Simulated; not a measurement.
Start from TiB₂ (space group P6/mmm, No. 191; a = 3.0174 Å, c = 3.1851 Å).

It is then changed as follows: full substitution B → C, then cell and atoms are relaxed.

Levels (PAW): PBEsol (420 eV, without spin-orbit coupling); r2SCAN (500 eV, no spin-orbit coupling).

The geometry is relaxed with PBEsol.

* **PBEsol pressure**: 0.0 GPa

With r2SCAN at the same geometry, the pressure goes from zero to 4.9 GPa.

Single points use the geometry relaxed with PBEsol. Their cutoffs differ, which shifts pressures a little. Stability against distortions was not tested. As relaxed here, TiC2 is a hypothetical phase, not in the database extracts checked. The final runs are not spin-polarised. On relaxing, TiC2 kept the space group P6/mmm, but its cell changed shape markedly, to a = 2.662 Å and c = 3.755 Å.
